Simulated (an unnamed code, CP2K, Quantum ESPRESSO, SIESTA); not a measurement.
# Code comparison for CaZn₂P₂ (P1, 5 atoms in the cell)

Self-consistent single point, at a second geometry (atoms moved at random). First geometry:

```
CELL_PARAMETERS angstrom
      4.01543     0.00000     0.00000
     -2.00772     3.47746     0.00000
      0.00000     0.00000     6.81288
ATOMIC_POSITIONS crystal
  Ca 0.00000 0.00000 0.00000
  Zn 0.33333 0.66667 0.63328
  Zn 0.66667 0.33333 0.36672
  P  0.66667 0.33333 0.73625
  P  0.33333 0.66667 0.26375
```

Second geometry:
```
Ca(ZnP)2
1.0
    4.01543     0.00000     0.00000
   -2.00772     3.47746     0.00000
    0.00000     0.00000     6.81288
Ca Zn P
1 2 2
Direct
  0.01421   0.00362   0.00335
  0.31005   0.64115   0.63857
  0.67150   0.33730   0.36235
  0.67901   0.34179   0.73171
  0.32523   0.67613   0.26402
```

Shared settings, as the unnamed code writes them: kpoints.mp_grid.grid = 8 8 4; scf.occupations.method = fermi_dirac; scf.occupations.width = 0.0037 Ry. Potentials and cutoffs stand in the table.

```csv
code,model,ΔF from the first geometry (meV/atom),pressure (GPa),largest force (eV/Å),gap on the mesh (eV),cutoff
SIESTA,"LDA PW92, numerical atomic orbitals DZP, PseudoDojo LDA standard norm-conserving potentials (rewritten from UPF to PSML)",23.0,-2.08,1.161,1.014,grid 350 Ry
Quantum ESPRESSO,"LDA (PZ), PSlibrary PAW (LDA) pseudopotentials",15.8,-4.73,0.841,0.529,50 Ry
CP2K,"LDA (Pade form), GPW, DZVP-MOLOPT-SR-GTH basis, GTH-PADE potentials (GTH_POTENTIALS)",16.6,-3.22,0.872,0.536,grid 600 Ry
unnamed code,"LDA (PW92), default PAW files made with PBE",15.7,-4.00,0.837,0.535,30.9 Ry
```

Size of the force on each atom (eV/Å): Sizes of forces hide their directions.

```
code                Ca1    Zn2    Zn3     P4     P5
----------------  -----  -----  -----  -----  -----
SIESTA            0.435  1.161  0.692  0.860  0.781
Quantum ESPRESSO  0.236  0.841  0.325  0.806  0.464
CP2K              0.244  0.872  0.339  0.847  0.482
unnamed           0.235  0.837  0.323  0.804  0.462
```

Gaps are read on the mesh.

The spread over the programs that give each value: ΔF from the first geometry within 7.3 meV/atom; pressure within 2.65 GPa; largest force within 0.324 eV/Å; gap on the mesh within 0.485 eV.

SIESTA and CP2K use small atom-centred bases, whose incompleteness enters pressures, forces and empty levels differently from a plane-wave cutoff. The unnamed code's pressure is given at a fixed set of plane waves, as the other plane-wave codes print theirs; with its correction for the finite basis it is -3.96 GPa. The same LDA comes in different parametrisations, which differ slightly. In the pressure, SIESTA (by 2.29) and CP2K (by 1.14) lie more than 1 GPa from the median of the plane-wave programs. In the gap, SIESTA (by 0.482) lies more than 0.12 eV from the median of the plane-wave programs. In the force vectors, SIESTA (by 0.529) lies more than 0.08 eV/Å from the median of the plane-wave programs.

The starting cell comes from a database of computed structures (which also holds hypothetical and non-ambient phases and stackings), without a prior relaxation at this level. For this run, on top of that: atoms moved at random.

Keys are those of the unnamed code.
